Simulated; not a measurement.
Start of a relaxation of fcc Pd (0 0 1) on cubic SrTiO3 (0 0 1) (film strained to the substrate, started from cuts of the bulks and a machine-learned relaxation; slabs Sr4O10Ti3 and Pd12, which can lie off the formulas), prepared with a machine-learned potential:

```xyz
29
Lattice="3.9368 0.0000 -0.0051 0.0000 3.9368 -0.0026 1.2776 0.3100 27.7382" Properties=species:S:1:pos:R:3 pbc="T T T"
Sr     3.8288     3.9341     1.6048
O      1.9361     1.9657     1.5589
Sr     3.9008     3.9348     5.4749
Ti     1.9040     1.9664     3.4359
O      3.8992     1.9662     3.5030
O      1.9312     3.9350     3.5024
O      1.9449     1.9694     5.4870
Sr     3.9064     3.9360     9.3983
Ti     1.9389     1.9638     7.4398
O      3.9200     1.9709     7.4438
O      1.9541     3.9401     7.4451
O      1.9527     1.9735     9.4069
Sr     3.8385     3.9233    13.2480
Ti     1.9124     1.9659    11.4350
O      3.9139     1.9706    11.3814
O      1.9431     3.9407    11.3831
O      1.9666     1.9864    13.3280
Pd     2.6283     0.3033    18.3145
Pd     4.5961     2.2714    18.3111
Pd     4.6072     0.2996    16.3689
Pd     2.6401     2.2691    16.3486
Pd     2.6310     0.3096    22.2743
Pd     4.5995     2.2781    22.2702
Pd     4.5924     0.3065    20.2918
Pd     2.6240     2.2750    20.2938
Pd     2.6628     0.3126    26.2028
Pd     4.6344     2.2811    26.2020
Pd     4.6150     0.3115    24.2526
Pd     2.6469     2.2799    24.2531
```

Calculation: PBE (plane waves to 420 eV, PAW). Spin–orbit coupling is left out; the runs are not spin-polarised. Its k-point mesh 8×8×1, Fermi–Dirac width 0.05 eV.

Held fixed: cell quantities a, b, gamma; free forces relaxed under 0.04 eV/Å.

Question: What does it relax into, and how much energy is released?

Answer: The energy falls by 0.724 eV, and the end has space group P1.

```xyz
29
Lattice="3.9365 0.0002 0.0463 0.0001 3.9367 -0.0241 1.6385 0.1580 26.7696" Properties=species:S:1:pos:R:3 pbc="T T T"
Sr     4.4922     3.9114     1.4842
O      2.5398     1.9602     1.2646
Sr     4.4349     3.9353     5.2583
Ti     2.4924     1.9480     3.2104
O      4.4883     1.9739     3.2772
O      2.5224     3.9414     3.2419
O      2.4957     1.9831     5.2205
Sr     4.3923     3.9710     9.1350
Ti     2.4362     1.9808     7.1839
O      4.4417     1.9940     7.2120
O      2.4740     3.9621     7.1766
O      2.4464     2.0016     9.1590
Sr     4.3589     4.0008    12.9067
Ti     2.4042     2.0246    11.1555
O      4.3901     2.0103    11.1435
O      2.4234     3.9789    11.1085
O      2.3944     2.0230    13.1115
Pd     2.3359     0.0845    17.5952
Pd     4.3039     2.0531    17.6121
Pd     4.3262     0.0737    15.8138
Pd     2.3647     2.0397    15.3420
Pd     2.2872     0.1095    21.5746
Pd     4.2560     2.0778    21.5596
Pd     4.2800     0.0969    19.5877
Pd     2.3114     2.0653    19.5789
Pd     2.2416     0.1328    25.3501
Pd     4.2051     2.1029    25.7911
Pd     4.2317     0.1219    23.5673
Pd     2.2640     2.0901    23.5263
```
